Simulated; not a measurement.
## Unnamed-code run on Tl2HgGeTe4 (I-42m, 8 atoms in the cell): self-consistent single point

Method: PBEsol, PAW files made with PBE (plane waves; the unnamed code).

Input:

Unnamed-code input:
```yaml
# Tl2HgGeTe4
crystal:
  lattice:
    - [-4.298920, 4.298920, 3.603640]
    - [4.298920, -4.298920, 3.603640]
    - [4.298920, 4.298920, -3.603640]
  atoms:
    - { symbol: Tl, position_ang: [0.000000, 4.298920, 0.000000] }
    - { symbol: Tl, position_ang: [4.298920, 0.000000, 0.000000] }
    - { symbol: Ge, position_ang: [0.000000, 0.000000, 0.000000] }
    - { symbol: Hg, position_ang: [0.000000, 0.000000, 3.603640] }
    - { symbol: Te, position_ang: [-1.499119, 1.499119, 5.602507] }
    - { symbol: Te, position_ang: [1.499119, 1.499119, 1.604773] }
    - { symbol: Te, position_ang: [1.499119, -1.499119, 5.602507] }
    - { symbol: Te, position_ang: [2.799801, 2.799801, -1.998867] }
basis:
  ecutwfc: 420.0
kpoints:
  mp_grid: { grid: [4, 4, 4] }
hamiltonian:
  xc: pbesol
  pseudopotentials: { paw: { folder: ./paw }, kind: paw }
scf:
  occupations: { method: fermi_dirac, width: 0.1 }
output:
  forces: true
  eigenvalues: true
  stress: true
```

Log, with long lists cut:

```
WARN dft: RAYON_NUM_THREADS=1 ignored (pool sized by the plan → 1); use --threads N
Pseudopotentials: kind: paw
Pseudopotential: Tl, paw, valence charge 13
Pseudopotential: Ge, paw, valence charge 14
Pseudopotential: Hg, paw, valence charge 20
Pseudopotential: Te, paw, valence charge 16
Crystal: 8 atoms, lattice volume = 266.391 Å³
Basis set: ecut = 420 eV, 5185 PW (Γ), exchange–correlation on 96×96×96 points (8 copies of the dense FFT grid, shifted against one another)
Bands: 75, of which v1, the nominal top of the filled ones, is band 62 counted from 1 (61 counted from 0)
Symmetry: 8 space group operations
Space group: I-42m (ITA 121), of the structure as read, at distance tolerance 6.4e-5 Å
k-points: 13 of 64 (time reversal used)
PAW frozen core: Tl, regenerated for the run's functional, and the local potential with it
PAW frozen core: Ge, regenerated for the run's functional, and the local potential with it
PAW frozen core: Hg, regenerated for the run's functional, and the local potential with it
PAW frozen core: Te, regenerated for the run's functional, and the local potential with it
Initial density: superposition of atomic densities (chi_scale 0.1, normalization cell, long waves kept (reshape's long-wave potential 0.04 eV rms))
Initial wavefunctions: pseudopotential atomic-orbital guess
Eigensolver: davidson
Functional: x = pbesol(κ = 0.804, μ = 0.12345679012345678), c = pbesol(β = 0.046)
SCF iter   1: F=—  HF=-68127.577550 eV  |F-HF|=—  |Δ(HF+E_count)|=         —  Δρ=2.47e-2  dr2=4.12e0  ethr=3.10e-3  ⟨swp⟩=8.5  Hψ=4116  notcnv=0  defer=6
all-band conjugate gradients solve this SCF's bands
preconditioner: auto → Resta (q_TF=auto, 2.402 Å⁻¹)
SCF iter   2: F=—  HF=-68126.553268 eV  |F-HF|=—  |Δ(HF+E_count)|=    1.02e0  Δρ=1.11e-2  dr2=6.26e-1  ethr=3.10e-3  ⟨swp⟩=3.0  Hψ=1602  notcnv=0  defer=31
SCF iter   3: F=—  HF=-68126.378103 eV  |F-HF|=—  |Δ(HF+E_count)|=   1.75e-1  Δρ=3.41e-3  dr2=5.14e-2  ethr=5.05e-4  ⟨swp⟩=4.0  Hψ=1788  notcnv=0  defer=28
SCF iter   4: F=—  HF=-68126.365324 eV  |F-HF|=—  |Δ(HF+E_count)|=   1.28e-2  Δρ=9.92e-4  dr2=4.04e-3  ethr=4.15e-5  ⟨swp⟩=2.0  Hψ=1441  notcnv=0  defer=28
SCF iter   5: F=—  HF=-68126.364084 eV  |F-HF|=—  |Δ(HF+E_count)|=   1.24e-3  Δρ=4.01e-4  dr2=6.96e-4  ethr=3.26e-6  ⟨swp⟩=2.0  Hψ=1532  notcnv=0  defer=28
SCF iter   6: F=—  HF=-68126.364133 eV  |F-HF|=—  |Δ(HF+E_count)|=   4.84e-5  Δρ=1.80e-4  dr2=1.07e-4  ethr=5.61e-7  ⟨swp⟩=2.0  Hψ=1441  notcnv=0  defer=28
SCF iter   7: F=—  HF=-68126.364134 eV  |F-HF|=—  |Δ(HF+E_count)|=   1.42e-6  Δρ=5.48e-5  dr2=8.39e-6  ethr=8.64e-8  ⟨swp⟩=2.0  Hψ=1738  notcnv=0  defer=28
SCF iter   8: F=—  HF=-68126.364304 eV  |F-HF|=—  |Δ(HF+E_count)|=   1.70e-4  Δρ=1.01e-5  dr2=3.17e-7  ethr=6.77e-9  ⟨swp⟩=2.0  Hψ=1458  notcnv=0  defer=28
SCF iter   9: F=-68126.364304 eV  HF=-68126.364304 eV  |F-HF|=4.22e-10  |Δ(HF+E_count)|=   2.08e-7  Δρ=3.39e-6  dr2=3.83e-8  ethr=8.06e-11  ⟨swp⟩=14.9  Hψ=4931  notcnv=0
SCF 1 converged in 9 iterations: F = -68126.364304 eV  dr2 = 3.83e-8
SCF converged after 9 iterations
Free energy (F): -68126.364304 eV
Harris-Foulkes:  -68126.364304 eV  (|F-HF|=4.22e-10)
Internal energy: -68126.348385 eV  (E = F + TS)
E sigma→0 (E₀):  -68126.356345 eV
Entropy (-TS):   -0.015920 eV (-1.990 meV/atom)
Fermi energy:    7.865336 eV
--- Per-component energies (eV) ---
  E_band       = -1796.831504
  E_kinetic    = 1882.811805
  E_local      = -14634.797492  (includes V_loc(G=0)·N_el)
  E_nonlocal   = 1213.275135
  E_hartree    = 6758.646682
  E_xc         = -1132.288472
  E_vxc        = -964.370160  (∫ρ·V_xc dr)
  E_paw        = -50232.444532  (= ΣΔE_a)
  E_vpaw       = -2811.049720  (= ΣTr[D̂ρ^β])
  E_aug_tail   = 0.000722  (compensation charges beyond the density's cutoff)
  E_ewald      = -11984.374791
  E_core_change = 2.822558  (= ΣΔE_core)
  E_smearing   = -0.015920  (= −TS)
  E_closure    = 0.000000  (closes the sum)
  Σ components = -68126.364304   (vs F -68126.364304, Δ=0.00e0)
--- Forces (eV/Å), atoms counted from 1 ---
  atom   1  Tl     0.00000000     0.00000000     0.00000000
  atom   2  Tl    -0.00000000     0.00000000     0.00000000
  atom   3  Ge    -0.00000000     0.00000000    -0.00000000
  atom   4  Hg     0.00000000     0.00000000    -0.00000000
  atom   5  Te     0.14467787    -0.14467787    -0.01564108
  atom   6  Te    -0.14467787    -0.14467787     0.01564108
  atom   7  Te    -0.14467787     0.14467787    -0.01564108
  atom   8  Te     0.14467787     0.14467787     0.01564108
  max |Σ_I F_I| component: 4.16e-17 eV/Å
--- Stress (GPa, compression-positive) ---
       -2.312271      -0.000000       0.000000
       -0.000000      -2.312271       0.000000
        0.000000       0.000000      -2.651594
  P = ⅓ Tr σ = -2.4254 GPa (-24.254 kbar)
  The stress holds the Pulay correction. Without it, at fixed plane waves, as pw.x and ABINIT print it: P = -2.4503 GPa
--- Band table (eV; the first three rows and the last of 13) ---
  k-point 0: bands = ["-106.8684", "-55.1939", "-55.1614", "-55.1614", "-28.6176", "-28.6176", "-28.6174", "-28.6163", "-28.5978", "-28.5975", "-28.5963", "-28.5963", "-28.5386", "-28.5379", "-28.5379", "-28.5375", "-28.4577", "-28.4574", [...]
  k-point 1: bands = ["-106.8684", "-55.1939", "-55.1614", "-55.1614", "-28.6179", "-28.6176", "-28.6170", "-28.6163", "-28.5977", "-28.5974", "-28.5965", "-28.5963", "-28.5385", "-28.5380", "-28.5379", "-28.5375", "-28.4577", "-28.4574", [...]
  k-point 2: bands = ["-106.8684", "-55.1939", "-55.1614", "-55.1614", "-28.6181", "-28.6176", "-28.6166", "-28.6165", "-28.5976", "-28.5972", "-28.5967", "-28.5963", "-28.5383", "-28.5382", "-28.5379", "-28.5375", "-28.4576", "-28.4575", [...]
  k-point 12: bands = ["-106.8684", "-55.1939", "-55.1614", "-55.1614", "-28.6184", "-28.6174", "-28.6165", "-28.6165", "-28.5973", "-28.5971", "-28.5967", "-28.5967", "-28.5382", "-28.5382", "-28.5380", "-28.5375", "-28.4576", "-28.4576", [...]
```

The run converged in 9 iterations.

The starting cell comes from a database of computed structures (which also holds hypothetical and non-ambient phases and stackings), without a prior relaxation at this level. Spin-orbit coupling is off. The unnamed code's pressure includes its estimate of the finite-basis (Pulay) stress.
